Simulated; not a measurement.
The reference is CdS in the zinc blende structure (space group F-43m, No. 216; a = 5.8242 Å).

Calculations: plane-wave PAW DFT at the PBEsol level (unnamed code 420 eV), no SOC.

| level | band gap | lattice parameter a |
|---|---|---|
| PBEsol | 1.01 eV | 5.824 Å |

Problem. From these computed values, estimate the measured ones, and say how each level misses.

Solution. Measured: band gap 2.48 eV (0 K or low temperature; as listed in arXiv:1206.3780); lattice parameter a 5.832 Å (room temperature; as listed in arXiv:1206.3780). Computed minus measured — band gap: PBEsol -1.47 eV; lattice parameter a: PBEsol -0.1 %. Measured values not marked as corrected hold thermal and zero-point effects that the static-lattice runs lack. A measured gap can be an optical one, lowered by exciton binding. Levels without spin-orbit coupling miss its lowering of the gap, often about a third of the valence-band splitting.

No phonon test of stability was made.
